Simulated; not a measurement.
## Li2MnO2: magnetic orders

Base system: Li2MnO2 (space group P-3m1, No. 164; a = 3.1866 Å, c = 5.2617 Å; ferromagnetic).

Each order is relaxed in cell and atoms; arrows give the starting signs on the magnetic atoms.

Computed with PBEsol+U (U_eff on d states: Mn 3.90 eV)/PAW, no spin-orbit coupling.

Notes on the quantities. gap character: in this cell's own zone, which can be folded; energy relative to the base: σ→0; for the non-magnetic cell to 0.01 eV only, since its k-mesh is denser.

```json
[
 {"variant": "base", "band gap": "2.45 eV", "gap character": "–", "energy relative to the base": "0 meV/atom", "largest site moment": "4.27 μB", "shortest interatomic distance": "1.948 Å"},
 {"variant": "↑↓ start, q = (0, 0, 1/2), 10 atoms", "band gap": "2.85 eV", "gap character": "direct at Γ", "energy relative to the base": "0 meV/atom", "largest site moment": "4.27 μB", "shortest interatomic distance": "1.948 Å"},
 {"variant": "non-magnetic", "band gap": "___", "gap character": "–", "energy relative to the base": "___", "largest site moment": "–", "shortest interatomic distance": "___"},
 {"variant": "↑↓ start, q = (0, 1/2, 0), 10 atoms", "band gap": "2.97 eV", "gap character": "indirect, Y₂ → Γ", "energy relative to the base": "-5 meV/atom", "largest site moment": "4.26 μB", "shortest interatomic distance": "1.937 Å"},
 {"variant": "↑↓ start, q = (0, 1/2, 1/2), 10 atoms", "band gap": "2.93 eV", "gap character": "indirect, M₂ → Γ", "energy relative to the base": "-5 meV/atom", "largest site moment": "4.26 μB", "shortest interatomic distance": "1.937 Å"}
]
```

Q: Complete the table.

A: 
- non-magnetic, band gap: zero
- non-magnetic, energy relative to the base: +0.69 eV/atom
- non-magnetic, shortest interatomic distance: 1.889 Å

Other magnetic orders, which the real material may have, were not ruled out. Whether these cells are dynamically stable was not tested. A gap here joins edges of opposite spin (a spin-flip gap). Spin-polarised in the final run: ↑↓ start, q = (0, 0, 1/2), 10 atoms, base, ↑↓ start, q = (0, 1/2, 0), 10 atoms and ↑↓ start, q = (0, 1/2, 1/2), 10 atoms; the other runs are not. The U values are a database's picks, fitted on other projectors than the ortho-atomic ones used here. k-point labels follow each cell's own Brillouin zone.
